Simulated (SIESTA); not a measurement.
# Convergence series on LiF (Fm-3m, 2 atoms in the cell)

```
LiF
1.0
    0.00000     2.03539     2.03539
    2.03539     0.00000     2.03539
    2.03539     2.03539     0.00000
Li F
1 1
Direct
  0.00000   0.00000   0.00000
  0.50000   0.50000   0.50000
```

Method: SIESTA with GGA PBE, numerical atomic orbitals DZP, PseudoDojo PBE standard norm-conserving potentials (rewritten from UPF to PSML).

The starting cell comes from a database of computed structures (which also holds hypothetical and non-ambient phases and stackings), without a prior relaxation at this level. Its lattice was rescaled by a random factor within 2.5 % of one. Values carry the incompleteness of an atom-centred basis.

Held fixed: XC.functional = GGA; XC.authors = PBE; potentials = PseudoDojo PBE standard; PAO.BasisSize = DZP; PAO.EnergyShift = 0.005 Ry; MeshCutoff = 350 Ry; kgrid.MonkhorstPack = 7 7 7; OccupationFunction = MP; OccupationMPOrder = 0; ElectronicTemperature = 0.01 eV; PAO.Polarization.NonPerturbative = true; MaxSCFIterations = 150; SCF.Mixer.Method = Pulay; SCF.Mixer.Weight = 0.1; SCF.Mixer.History = 6. Also the same in every row: SCF.DM.Converge = false; SCF.H.Converge = false; SCF.FreeE.Converge = true; SCF.DM.Tolerance unset. The free energy is thus the only convergence criterion.

ΔF is the free energy per atom less that of the last row (1.0E-12 eV).

```json
[
 {"SCF.FreeE.Tolerance": "1.0E-01 eV", "ΔF (meV/atom)": "67.0", "pressure (GPa)": "-1.77", "gap on the mesh (eV)": "9.251", "iterations": "2"},
 {"SCF.FreeE.Tolerance": "1.0E-02 eV", "ΔF (meV/atom)": "3.3", "pressure (GPa)": "-0.46", "gap on the mesh (eV)": "8.867", "iterations": "4"},
 {"SCF.FreeE.Tolerance": "1.0E-03 eV", "ΔF (meV/atom)": "0.00", "pressure (GPa)": "-0.04", "gap on the mesh (eV)": "8.738", "iterations": "7"},
 {"SCF.FreeE.Tolerance": "1.0E-04 eV", "ΔF (meV/atom)": "0.00", "pressure (GPa)": "-0.04", "gap on the mesh (eV)": "8.738", "iterations": "7"},
 {"SCF.FreeE.Tolerance": "1.0E-05 eV", "ΔF (meV/atom)": "0.00", "pressure (GPa)": "-0.04", "gap on the mesh (eV)": "8.738", "iterations": "7"},
 {"SCF.FreeE.Tolerance": "1.0E-06 eV", "ΔF (meV/atom)": "0.00", "pressure (GPa)": "-0.04", "gap on the mesh (eV)": "8.738", "iterations": "8"},
 {"SCF.FreeE.Tolerance": "1.0E-08 eV", "ΔF (meV/atom)": "0.00", "pressure (GPa)": "-0.04", "gap on the mesh (eV)": "8.738", "iterations": "8"},
 {"SCF.FreeE.Tolerance": "1.0E-10 eV", "ΔF (meV/atom)": "0.00", "pressure (GPa)": "-0.04", "gap on the mesh (eV)": "8.738", "iterations": "9"},
 {"SCF.FreeE.Tolerance": "1.0E-12 eV", "ΔF (meV/atom)": "0.00", "pressure (GPa)": "-0.04", "gap on the mesh (eV)": "8.738", "iterations": "11"}
]
```

Gap on the mesh within 0.05 eV of the last row: from SCF.FreeE.Tolerance = 1.0E-03 eV on; the one before it is off by 0.13 eV. The value it settles on is 8.74 eV at this level of theory and with the other settings as held.

Pressure within 0.2 GPa of the last row: from SCF.FreeE.Tolerance = 1.0E-03 eV on; the one before it is off by 0.42 GPa. The value it settles on is 0.0 GPa at this level of theory and with the other settings as held.

Gaps are taken between levels on the mesh.
